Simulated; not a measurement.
Output of an unnamed-code run (abridged):

```
WARN dft: RAYON_NUM_THREADS=1 ignored (pool sized by the plan → 1); use --threads N
Pseudopotentials: kind: paw
Pseudopotential: Hf, paw, valence charge 26
Pseudopotential: Co, paw, valence charge 17
Crystal: 4 atoms, lattice volume = 63.121 Å³
Basis set: ecut = 420 eV, 1217 PW (Γ)
Bands: 56, of which v1, the nominal top of the filled ones, is band 43 counted from 1 (42 counted from 0)
Symmetry: 2 space group operations
Space group: Cm (ITA 8), of the structure as read, at distance tolerance 4.0e-5 Å
Magnetic group: BNS 8.32 (UNI 39), of the structure as read, at distance tolerance 4.0e-5 Å
k-points: 72 of 245 (time reversal used)
PAW frozen core: Hf, regenerated for the run's functional, and the local potential with it
PAW frozen core: Co, regenerated for the run's functional, and the local potential with it
Initial density: superposition of atomic densities (chi_scale 0.1, normalization cell)
Starting moments: Σ|m| = 6 μB on 2 of 4 sites
Initial wavefunctions: pseudopotential atomic-orbital guess
Eigensolver: davidson
Functional: x = slater, c = lda
iter 1 solved again at ethr=2.82e-3 eV; its pass at ethr=3.10e-3 eV (dr2=2.43e0 eV) is discarded
SCF iter   1: F=—  HF=-41081.054486 eV  |F-HF|=—  |Δ(HF+E_count)|=         —  Δρ=2.07e-1 (↑2.07e-1 ↓1.52e-1)  dr2=2.44e0  dr2_m=1.82e1  M=1.350 μB ∫|m|=1.687 μB  β_m=0.30  ethr=2.82e-3  ⟨swp⟩=1.7  Hψ=33953  notcnv=0
Mixer restart at iter 1: flushing history
all-band conjugate gradients solve this SCF's bands
preconditioner: auto → Kerker (q_TF=auto, 2.873 Å⁻¹)
spin=Collinear: Kerker preconditioning applied to the charge; magnetization (m = ρ↑ − ρ↓) channel mixes plain (no charge-response kernel on spin).
SCF iter   2: F=—  HF=-41079.738934 eV  |F-HF|=—  |Δ(HF+E_count)|=    1.32e0  Δρ=1.52e-1 (↑1.34e-1 ↓1.52e-1)  dr2=2.02e0  dr2_m=1.17e1  M=0.938 μB ∫|m|=1.269 μB  β_m=0.65  ethr=2.82e-3  ⟨swp⟩=2.0  Hψ=10655  notcnv=0
SCF iter   3: F=—  HF=-41082.518561 eV  |F-HF|=—  |Δ(HF+E_count)|=    2.78e0  Δρ=9.18e-2 (↑9.18e-2 ↓2.75e-2)  dr2=3.33e0  dr2_m=7.75e-1  M=0.177 μB ∫|m|=0.449 μB  β_m=0.61  ethr=2.34e-3  ⟨swp⟩=3.2  Hψ=18157  notcnv=0  defer=635
SCF iter   4: F=—  HF=-41080.921855 eV  |F-HF|=—  |Δ(HF+E_count)|=    1.60e0  Δρ=1.75e-2 (↑1.75e-2 ↓1.06e-2)  dr2=7.03e-1  dr2_m=2.02e-2  M=-0.023 μB ∫|m|=0.128 μB  β_m=0.66  ethr=2.34e-3  ⟨swp⟩=3.0  Hψ=17560  notcnv=0  defer=769
SCF iter   5: F=—  HF=-41080.852099 eV  |F-HF|=—  |Δ(HF+E_count)|=   6.98e-2  Δρ=1.53e-2 (↑1.53e-2 ↓6.76e-3)  dr2=1.42e-1  dr2_m=1.28e-2  M=0.011 μB ∫|m|=0.082 μB  β_m=0.69  ethr=8.17e-4  ⟨swp⟩=2.4  Hψ=12333  notcnv=0  defer=760
SCF iter   6: F=—  HF=-41080.887588 eV  |F-HF|=—  |Δ(HF+E_count)|=   3.55e-2  Δρ=1.47e-2 (↑1.47e-2 ↓9.75e-3)  dr2=2.28e-1  dr2_m=3.60e-3  M=0.003 μB ∫|m|=0.044 μB  β_m=0.85  ethr=1.65e-4  ⟨swp⟩=2.0  Hψ=13200  notcnv=0  defer=746
SCF iter   7: F=—  HF=-41080.896504 eV  |F-HF|=—  |Δ(HF+E_count)|=   8.92e-3  Δρ=6.33e-3 (↑3.58e-3 ↓6.33e-3)  dr2=4.44e-2  dr2_m=1.50e-3  M=-0.015 μB ∫|m|=0.015 μB  β_m=0.92  ethr=1.65e-4  ⟨swp⟩=2.0  Hψ=10522  notcnv=0  defer=748
SCF iter   8: F=—  HF=-41080.900375 eV  |F-HF|=—  |Δ(HF+E_count)|=   3.87e-3  Δρ=3.29e-4 (↑3.29e-4 ↓3.22e-4)  dr2=1.79e-4  dr2_m=8.20e-6  M=0.000 μB ∫|m|=0.009 μB  β_m=0.96  ethr=5.16e-5  ⟨swp⟩=2.0  Hψ=10826  notcnv=0  defer=748
   [... 2 lines left out ...]
SCF iter  11: F=—  HF=-41080.900425 eV  |F-HF|=—  |Δ(HF+E_count)|=   4.49e-7  Δρ=7.54e-5 (↑7.54e-5 ↓4.35e-5)  dr2=5.98e-6  dr2_m=2.27e-7  M=0.000 μB ∫|m|=0.000 μB  β_m=0.97  ethr=2.75e-8  ⟨swp⟩=1.7  Hψ=9690  notcnv=0  defer=741
SCF iter  12: F=—  HF=-41080.900424 eV  |F-HF|=—  |Δ(HF+E_count)|=   5.95e-7  Δρ=1.60e-5 (↑9.57e-6 ↓1.60e-5)  dr2=3.91e-7  dr2_m=8.60e-9  M=0.000 μB ∫|m|=0.000 μB  β_m=0.76  ethr=6.96e-9  ⟨swp⟩=2.0  Hψ=11927  notcnv=0  defer=741
SCF iter  13: F=—  HF=-41080.900424 eV  |F-HF|=—  |Δ(HF+E_count)|=   1.71e-7  Δρ=1.51e-5 (↑1.24e-5 ↓1.51e-5)  dr2=3.57e-7  dr2_m=1.14e-9  M=0.000 μB ∫|m|=0.000 μB  β_m=0.76  ethr=4.54e-10  ⟨swp⟩=2.2  Hψ=12886  notcnv=0  defer=741
SCF iter  14: F=—  HF=-41080.900424 eV  |F-HF|=—  |Δ(HF+E_count)|=   3.24e-8  Δρ=7.43e-6 (↑7.04e-6 ↓7.43e-6)  dr2=9.48e-8  dr2_m=1.10e-10  M=-0.000 μB ∫|m|=0.000 μB  β_m=0.88  ethr=4.16e-10  ⟨swp⟩=2.0  Hψ=9641  notcnv=0  defer=741
SCF iter  15: F=—  HF=-41080.900424 eV  |F-HF|=—  |Δ(HF+E_count)|=   2.87e-9  Δρ=2.76e-6 (↑2.76e-6 ↓2.56e-6)  dr2=1.74e-8  dr2_m=1.82e-10  M=-0.000 μB ∫|m|=0.000 μB  β_m=0.76  ethr=1.10e-10  ⟨swp⟩=2.3  Hψ=10729  notcnv=0  defer=741
SCF iter  16: F=-41080.900424 eV  HF=-41080.900424 eV  |F-HF|=1.40e-8  |Δ(HF+E_count)|=   1.78e-9  Δρ=2.92e-6 (↑2.92e-6 ↓2.86e-6)  dr2=1.58e-8  dr2_m=2.32e-12  M=-0.000 μB ∫|m|=0.000 μB  ethr=2.02e-11  ⟨swp⟩=8.4  Hψ=32687  notcnv=0
SCF 1 converged in 16 iterations: F = -41080.900424 eV  dr2 = 1.58e-8
WARN: the starting moments were not kept: the SCF closed with an absolute magnetisation of 2.7e-6 μB, where they sum to 6 μB in size (2 sites) …
SCF converged after 16 iterations
Magnetization: -0.0000 μB (43.0000 up, 43.0000 down)
Absolute magnetization: 0.0000 μB (∫|ρ↑−ρ↓|, with the PAW one-centre terms)
Spin contamination: 0.0000 ħ² per cell (⟨S²⟩ above its minimum at these occupations)
Per-site moments (μB) at R_I (Å): [(1.062554695664366e-8, 1.0702045100013184), (-9.628475512508457e-8, 1.0700057559262501), (2.983231107933068e-7, 1.0702045100013184), (-1.7663545915309982e-6, 1.0700057559262501)]
Free energy (F): -41080.900424 eV
Harris-Foulkes:  -41080.900424 eV  (|F-HF|=1.40e-8)
Internal energy: -41080.884081 eV  (E = F + TS)
E sigma→0 (E₀):  -41080.892252 eV
Entropy (-TS):   -0.016343 eV (-4.086 meV/atom)
Fermi energy:    19.971895 eV
--- Per-component energies (eV) ---
  E_band       = -330.798660
  E_kinetic    = 1768.787690
  E_local      = -15591.597002  (includes V_loc(G=0)·N_el)
  E_nonlocal   = -1545.189148
  E_hartree    = 7072.177643
  E_xc         = -912.867842
  E_vxc        = -945.580903  (∫ρ·V_xc dr)
  E_paw        = -16281.787046  (= ΣΔE_a)
  E_vpaw       = 1838.426156  (= ΣTr[D̂ρ^β])
  E_aug_tail   = 0.000032  (compensation charges beyond the density's cutoff)
  E_ewald      = -15596.159394
  E_core_change = 5.750986  (= ΣΔE_core)
  E_smearing   = -0.016343  (= −TS)
  E_closure    = 0.000000  (closes the sum)
  Σ components = -41080.900424   (vs F -41080.900424, Δ=0.00e0)
--- Forces (eV/Å), atoms counted from 1 ---
  atom   1  Hf     0.00000000    -0.12210224    -0.27081463
  atom   2  Hf     0.00000000     0.12450886     0.10137973
  atom   3  Co     0.00000000     0.06099905     0.04757639
  atom   4  Co     0.00000000    -0.06339965     0.12186064
  max |Σ_I F_I| component: 6.02e-6 eV/Å
--- Stress (GPa, compression-positive) ---
       -9.914845       0.000000       0.000000
        0.000000     -10.882777       0.206639
        0.000000       0.206639     -11.292657
  P = ⅓ Tr σ = -10.6968 GPa (-106.968 kbar)
  The stress holds the Pulay correction. Without it, at fixed plane waves, as pw.x and ABINIT print it: P = -10.8149 GPa
--- Band table (eV; the first three rows and the last of 144) ---
  k-point 0 ↑: bands = ["-73.6894", "-73.6804", "-41.5605", "-41.5322", "-37.4436", "-37.4287", "-37.4054", "-37.3744", "-37.3697", "-37.3603", "-10.4081", "-10.3563", "-10.1135", "-10.1037", "-10.0859", "-10.0264", "8.4127", "8.4192", "8.4279", [...]
  k-point 1 ↑: bands = ["-73.6885", "-73.6812", "-41.5582", "-41.5352", "-37.4447", "-37.4301", "-37.4011", "-37.3747", "-37.3688", "-37.3612", "-10.3821", "-10.3472", "-10.1461", "-10.1291", "-10.0810", "-10.0327", "8.4113", "8.4138", "8.4329", [...]
  k-point 2 ↑: bands = ["-73.6864", "-73.6834", "-41.5521", "-41.5426", "-37.4465", "-37.4322", "-37.3929", "-37.3768", "-37.3664", "-37.3634", "-10.3281", "-10.3100", "-10.2140", "-10.1892", "-10.0678", "-10.0482", "8.4081", "8.4098", "8.4361", [...]
  k-point 71 ↓: bands = ["-73.6885", "-73.6812", "-41.5540", "-41.5426", "-37.4425", "-37.4280", "-37.3998", "-37.3749", "-37.3689", "-37.3611", "-10.3865", "-10.3454", "-10.1749", "-10.1280", "-10.0932", "-10.0185", "8.4083", "8.4220", "8.4301", [...]
```

The structure:

```
CELL_PARAMETERS angstrom
      1.59092    -4.72229     0.00000
      1.59092     4.72229     0.00000
      0.00000     0.00000     4.20090
ATOMIC_POSITIONS crystal
  Hf 0.85948 0.14052 0.76190
  Hf 0.14052 0.85948 0.25000
  Co 0.58483 0.41517 0.75000
  Co 0.41517 0.58483 0.25000
```
Moments meant for the start (each program seeds them in its own way; μB, in the order of the atoms Hf Hf Co Co): 0.0 0.0 3.0 3.0.

**Question.** Reconstruct the input of this run.

**Answer.** Other spellings and defaults could give the same log, and not every line can be read from it. The input that was run (DFT, LDA (PW92), plane waves, default PAW files made with PBE):

Unnamed-code input:
```yaml
crystal:
  lattice:
    - [1.590915, -4.722289, 0.000000]
    - [1.590915, 4.722289, 0.000000]
    - [0.000000, 0.000000, 4.200900]
  atoms:
    - { symbol: Hf, position: [0.859480, 0.140520, 0.761902] }
    - { symbol: Hf, position: [0.140520, 0.859480, 0.250000] }
    - { symbol: Co, position: [0.584830, 0.415170, 0.750000], spin: 3.0 }
    - { symbol: Co, position: [0.415170, 0.584830, 0.250000], spin: 3.0 }
basis:
  ecutwfc: 420.0
kpoints:
  mp_grid:
    grid: [7, 7, 5]
hamiltonian:
  xc: lda
  pseudopotentials:
    kind: paw
magnetization:
  spin_polarized: true
scf:
  occupations:
    method: gaussian
    width: 0.1
output:
  forces: true
  eigenvalues: true
  stress: true
```

The starting cell comes from a database of computed structures (which also holds hypothetical and non-ambient phases and stackings), without a prior relaxation at this level. Its lattice was rescaled by up to half a per cent. One atom was moved a little off its site on purpose. Spin-orbit coupling is off. The starting moments vanished: the run ended non-magnetic, which need not be the lowest state. The program warned that a starting moment was not kept. With a pressure of about -11 GPa the cell is away from its equilibrium volume at this level. The unnamed code's pressure includes its estimate of the finite-basis (Pulay) stress.

The unnamed code is a quantum-chemistry and plane-wave program.
